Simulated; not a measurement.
Electronic dielectric constant ε∞ of Sb2O3 (Fd-3m, No. 227) at several levels of theory

No measured value is used here.

```
level (code)          value  cell (Å³/atom)
---------------  ----------  --------------
LDA     (withheld)           15.92
PBEsol        4.97           16.92
r²SCAN        4.10           18.02
```

Q: Some entries are withheld; supply them.

A: 
- LDA, value: 5.26

LDA, PBEsol, r²SCAN: the relaxation kept the start's symmetry, and phonons at Γ (LDA and PBEsol: also at X) show no imaginary modes. Each level is taken at its own relaxed cell. Cutoffs differ between the levels. The program's density-functional and Hartree–Fock values are scalar-relativistic unless marked +SOC, with PAW data made under PBE.
